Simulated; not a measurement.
# Response to strain in PbSe

The reference is PbSe in the rock salt structure (space group Fm-3m, No. 225; a = 6.041 Å). Axes: x, y, z lie along the cube axes.

Strains are applied to the cell, with the other cell strains held at zero, and any free atomic positions relax.

Calculations: plane-wave PAW DFT at the LDA level (unnamed code 420 eV), no SOC.

Task: Only one of these has a band gap below 0.05 eV. Which?
A. uniaxial strain ε_zz = +3.00 %
B. uniaxial strain ε_zz = +0.50 %
C. uniaxial strain ε_zz = −1.00 %

Result: C, uniaxial strain ε_zz = −1.00 %. Computed: uniaxial strain ε_zz = +0.50 %: 0.06 eV; uniaxial strain ε_zz = −1.00 %: below 0.05 eV; uniaxial strain ε_zz = +3.00 %: 0.13 eV

With Pb present, leaving out spin-orbit coupling can change the band edges. Stability against distortions was not tested. The final runs are not spin-polarised. Gaps under 0.05 eV, about the width of the smearing, are given only as below that value, which doesn't mean that the gap is closed. The small gap of PbSe can change with the level of theory.
